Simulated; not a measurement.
Checking a run of the unnamed code on TaRu (P4/mmm, 2 atoms in the cell). The aim is a self-consistent single point with DFT, revPBE, plane waves, default PAW files made with PBE.

Cell that was meant: a = 3.0530 Å, b = 3.0530 Å, c = 3.3890 Å, α = 90.00°, β = 90.00°, γ = 90.00°.

Part of the input:

Unnamed-code input:
```yaml
basis:
  ecutwfc: 420.0
kpoints:
  mp_grid: { grid: [3, 3, 3], shift: [0.5, 0.5, 0.5] }
hamiltonian:
  xc: revpbe
  pseudopotentials: { kind: paw }
scf:
  occupations: { method: fermi_dirac, width: 0.001 }
output:
  forces: true
  eigenvalues: true
```

Output, abridged:

```
WARN dft: RAYON_NUM_THREADS=1 ignored (pool sized by the plan → 1); use --threads N
Pseudopotentials: kind: paw
   [... lines left out ...]
PAW frozen core: Ta, regenerated for the run's functional, and the local potential with it
Initial density: superposition of atomic densities (neutral atoms: chi_scale 0, normalization atom), corrected by the library's trained network
Initial wavefunctions: pseudopotential atomic-orbital guess
Eigensolver: davidson
Functional: x = revpbe(κ = 1.245, μ = 0.2195149727645171), c = pbe(β = 0.06672455060314922)
SCF iter   1: F=—  HF=-15825.190894 eV  |F-HF|=—  |Δ(HF+E_count)|=         —  Δρ=2.31e-2  dr2=8.95e-2  ethr=1.77e-3  ⟨swp⟩=5.7  Hψ=500  notcnv=0
all-band conjugate gradients solve this SCF's bands
preconditioner: auto → none
SCF iter   2: F=—  HF=-15825.161186 eV  |F-HF|=—  |Δ(HF+E_count)|=   2.97e-2  Δρ=8.19e-3  dr2=7.71e-3  ethr=3.09e-4  ⟨swp⟩=2.7  Hψ=250  notcnv=0  defer=2
SCF iter   3: F=—  HF=-15825.159504 eV  |F-HF|=—  |Δ(HF+E_count)|=   1.68e-3  Δρ=1.74e-3  dr2=2.19e-4  ethr=2.66e-5  ⟨swp⟩=2.5  Hψ=188  notcnv=0  defer=3
SCF iter   4: F=—  HF=-15825.159497 eV  |F-HF|=—  |Δ(HF+E_count)|=   7.20e-6  Δρ=1.56e-4  dr2=2.06e-6  ethr=7.55e-7  ⟨swp⟩=2.0  Hψ=164  notcnv=0  defer=3
SCF iter   5: F=—  HF=-15825.159529 eV  |F-HF|=—  |Δ(HF+E_count)|=   3.27e-5  Δρ=2.07e-5  dr2=1.10e-7  ethr=7.09e-9  ⟨swp⟩=2.2  Hψ=190  notcnv=0  defer=3
SCF iter   6: F=-15825.159529 eV  HF=-15825.159529 eV  |F-HF|=5.20e-9  |Δ(HF+E_count)|=   3.03e-9  Δρ=5.89e-6  dr2=7.78e-9  ethr=3.45e-10  ⟨swp⟩=5.5  Hψ=400  notcnv=0
SCF 1 converged in 6 iterations: F = -15825.159529 eV  dr2 = 7.78e-9
Free energy (F): -15825.159529 eV
Internal energy: -15825.159123 eV  (E = F + TS)
E sigma→0 (E₀):  -15825.159326 eV
Entropy (-TS):   -0.000406 eV (-0.203 meV/atom)
Fermi energy:    21.585857 eV
--- Forces (eV/Å), atoms counted from 1 ---
  atom   1  Ru     0.00000000    -0.00000000     0.00000000
  atom   2  Ta    -0.00000000    -0.00000000     0.00000000
--- Stress (GPa, compression-positive) ---
       -0.221493       0.000000       0.000000
        0.000000      -0.221493       0.000000
        0.000000       0.000000      24.671149
  P = ⅓ Tr σ = 8.0761 GPa (80.761 kbar)
  The stress holds the Pulay correction. Without it, at fixed plane waves, as pw.x and ABINIT print it: P = 7.9919 GPa
```

**Question.** Can these results be used? Check the input.

**Answer.** The run is not sound. The fault is a very narrow smearing on a coarse mesh in a metal. With few k-points and almost sharp occupations, levels near the Fermi level switch between full and empty, and the Fermi surface is badly sampled. To fix it, use a denser mesh with a moderate width. The run converged in 6 iterations without an error; against the sound input the free energy goes up by 275 meV/atom and the pressure goes from 5.94 to 8.08 GPa.

An input that runs soundly differs in these lines (not the only fix; some lines may just follow from the change or write a value another way):
```diff
-  mp_grid: { grid: [3, 3, 3], shift: [0.5, 0.5, 0.5] }
+  mp_grid: { grid: [11, 11, 10], shift: [0.5, 0.5, 0.5] }
-  occupations: { method: fermi_dirac, width: 0.001 }
+  occupations: { method: fermi_dirac, width: 0.1 }
```

With that input, the run converged in 6 iterations: free energy E − TS (on the zero of these files) -15825.7102 eV; Fermi level (on the code's own zero) 21.53 eV; pressure 5.94 GPa (DFT, revPBE, plane waves, default PAW files made with PBE).

On the sound input: the starting cell comes from a database of published, mostly measured structures (it also holds non-ambient and calculated ones), without a prior relaxation at this level. Spin polarisation is off. With a pressure of about 6 GPa the cell is away from its equilibrium volume at this level. The unnamed code's pressure includes its estimate of the finite-basis (Pulay) stress.
